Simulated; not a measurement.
Consider a (001) superlattice of 6 layers of AlN and 6 of TiN (both in the rock salt type), in-plane lattice that of TiN strained by +1 %; the cell holds Al6N12Ti6 (AlN held in this type, which need not be the stable form).

Computed with PBE (plane waves to 420 eV, PAW). Spin–orbit coupling is left out; the runs are not spin-polarised. Its k-point mesh 12×12×2, Fermi–Dirac width 0.05 eV.

Task: Predict its period.

Result: 
* **period**: 24.53 Å
* **in-plane lattice vector**: 3.033 Å
* **strain of bulk AlN held on this lattice, in plane and along the normal**: +5.37 %, then -3.63 %
* **strain of bulk TiN held on this lattice, in plane and along the normal**: +0.99 %, then -0.40 %
* **band offsets**: not given, since the middle of a layer isn't like its bulk (the averaged potential bends, or planes rumple or pair)
